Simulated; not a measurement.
**Element substitutions in CdSe**

Base system: CdSe in the wurtzite structure (space group P6_3mc, No. 186; a = 4.340 Å, c = 7.078 Å).

Each row replaces one element on all its sites; cell and atoms are relaxed.

Computed with r2SCAN (PAW; 500 eV plane waves; spin-orbit coupling left out), earlier PAW set.

Only one of these keeps a band gap. Which?
A. Se → W
B. Cd → Si
C. Se → Rh

B, Cd → Si. Computed: Se → W: zero; Cd → Si: 0.20 eV; Se → Rh: zero

Spin-orbit coupling, missing from the scalar runs, can matter with W. Whether these cells are dynamically stable was not tested. As relaxed here, CdW, SiSe and CdRh are hypothetical phases, not in the database extracts checked. All final runs are without spin polarisation. CdW (to P6_3/mmc), SiSe and CdRh (to P6_3/mmc) changed shape or symmetry markedly on relaxing and may have left the parent's structure type. CdRh has a high density of states at the Fermi level and may be magnetic at this level. A zero or small gap of SiSe can be the functional's error rather than a property of the material.
